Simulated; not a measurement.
We look at the reaction energy. Reaction: S (Fddd) + Sn (white tin) → SnS (Pnma). The sign is products less reactants.

SnS (Pnma), 32 atoms in the cell, the relaxed perfect crystal repeated, atoms not moved again, k-point mesh 2×3×3 on the run's own vectors.

S (Fddd), 32 atoms in the cell, k-point mesh 4×4×4 on the run's own vectors. Conventional cell: a = 10.3249 Å, b = 12.6972 Å, c = 24.3792 Å, α = β = γ = 90.00°.

Sn (white tin, I4₁/amd), 2 atoms in the cell, k-point mesh 22×22×22 on the run's own vectors. Conventional cell: a = 5.8627 Å, b = 5.8627 Å, c = 3.1682 Å, α = 90.00°, β = 90.00°, γ = 90.00°.

All numbers come from an electronic-structure code, plane waves with PAW, its PAW set soft_1, cutoff 500 eV. The structures are at rest with PBE+D3(BJ); other levels are single points on them. Neutral cells; Fermi-Dirac smearing of at most 0.10 eV in the solids, energies taken to zero width. The lattices are those relaxed with PBE+D3(BJ), so at other levels the solids can be strained, which adds to the spread. Larger cells are relaxed from a start prepared with the learned potential CHGNet, on a coarser mesh till forces fall under 0.03 eV/Å, which some starts already meet. A dispersion term (D3(BJ), or D4 for r2SCAN) was computed beside these levels and is taken off wherever the name lacks it. Space groups of crystals are read within 0.01 Å. Nuclei at rest; no vibrational terms. No structure search was made; lower ones may exist. The runs are scalar-relativistic, without spin-orbit coupling.

### Question
Estimate the value that r2SCAN returns for this input.

### Answer
-1.07 eV, for S (Fddd) + Sn (white tin) → SnS (Pnma).

### Question
How does the value move when D4 dispersion is added to r2SCAN?

### Answer
| Functional | value (eV) | less r2SCAN |
|---|---|---|
| r2SCAN+D4 | -1.10 | -0.03 |

The functional is the same in both; the D4 term alone makes the reaction energy 0.03 eV more negative.
